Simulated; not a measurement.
Starting geometry of a relaxation of a model of amorphous germanium (Ge40), as a machine-learned potential (CHGNet) and a short ab initio anneal left it, thermal displacements included (the thermostat lags, so the frame can be far hotter than the set 300 K). It is a model cell: composition and starting density were chosen by hand, and all elements were melted together.

```
Ge
1.0
    9.69437     0.00000     0.00000
    0.00000     9.69437     0.00000
    0.00000     0.00000     9.69437
Ge
40
Cartesian
  1.86894   2.89011   9.53059
  3.33452   8.84063   4.99176
  5.72571   3.60188   6.06904
  0.96814   8.38433   3.18210
  6.53889   8.59447   0.51382
  0.08741   5.00268   7.99439
  4.08837   3.25351   7.94113
  9.56045   4.16622   1.12734
  1.41730   4.30955   4.67157
  7.93447   4.16904   3.15885
  7.17064   2.42219   9.03162
  8.39042   0.77141   1.06114
  3.45334   6.07909   3.31738
  7.71213   6.68493   8.74572
  3.29745   5.94832   6.34177
  4.89589   1.34116   9.16524
  8.20899   3.24254   6.99993
  1.31738   0.10048   0.91367
  3.55771   1.22541   1.80692
  7.17010   7.90163   6.52754
  9.36154   0.66480   5.26047
  6.61364   9.63011   3.00870
  4.37121   8.99250   7.34097
  7.77040   6.59882   3.35043
  4.96251   5.51056   8.47138
  0.38629   2.35843   3.29812
  9.15849   6.24025   5.58292
  1.50408   2.36900   6.61019
  0.02399   0.44068   8.30184
  3.88771   8.40476   2.46901
  6.70281   0.42916   5.64006
  1.33953   7.48082   9.34304
  6.35557   4.56891   0.73806
  5.91310   6.06825   4.88640
  3.96336   7.53702   9.48639
  0.97841   8.15975   6.62807
  1.30816   6.23293   1.82348
  3.52182   1.73572   4.84186
  5.71738   2.43747   3.45947
  4.12104   3.81009   2.05655
```

Method: PBE, scalar-relativistic without spin-orbit coupling (plane waves to 420 eV, PAW). Sampling: one k-point at (1/4, 1/4, 1/4); Fermi-Dirac width 0.05 eV; no spin polarisation. The cell is held.

Bonds are counted up to Ge-Ge 2.85 Å.

Question: What does the relaxation do?

Answer: The energy falls by 139 meV/atom in 31 steps, and the largest force component goes from 1.64 to 0.027 eV/Å. The run converged. Stress components of up to 2.3 GPa stay. Mean coordination at one set of cut-offs (metal atoms count anions alone where O, N, F or Cl are present): Ge 3.35 to 4.05. A later run seeded with moments lost them.

Question: How do the atoms move (Å, apart from the cell's own change and a common shift)?

Answer: 
```tsv
atom	dx	dy	dz
Ge29	0.75	0.99	-1.51
Ge14	-1.13	-0.81	0.82
Ge18	0.00	0.07	-1.50
Ge28	1.27	0.35	-0.61
Ge22	-0.43	-1.16	0.28
Ge3	0.88	-0.77	-0.15
Ge34	-0.72	0.78	0.48
Ge6	-0.98	0.37	0.29
Ge33	0.13	-0.56	0.91
Ge39	0.58	-0.88	-0.22
Ge4	0.08	0.76	-0.74
Ge11	0.48	-0.26	0.87
Ge26	-0.20	0.92	0.36
Ge38	0.30	-0.19	-0.94
Ge12	0.37	-0.86	-0.18
Ge7	0.60	-0.66	-0.27
Ge21	0.34	0.09	-0.86
Ge35	-0.74	0.53	-0.12
Ge9	0.14	0.59	0.65
Ge15	-0.25	0.55	0.65
Ge10	-0.38	0.06	0.78
Ge25	-0.61	-0.57	0.23
Ge37	-0.67	0.31	0.42
Ge16	0.42	-0.41	0.61
Ge32	-0.71	-0.29	0.01
Ge31	0.69	-0.03	-0.32
Ge5	0.21	-0.16	-0.69
Ge17	0.28	-0.32	0.61
Ge27	-0.13	0.51	0.50
Ge13	-0.55	-0.39	-0.03
Ge19	-0.51	0.13	-0.38
Ge20	-0.31	0.29	0.43
Ge1	0.33	0.41	-0.13
Ge24	0.36	0.12	0.34
Ge30	-0.27	-0.38	-0.01
Ge36	0.17	0.39	-0.20
Ge40	-0.29	0.12	-0.34
Ge23	0.13	0.42	-0.08
Ge8	0.30	-0.03	0.07
Ge2	0.07	0.01	-0.04
```
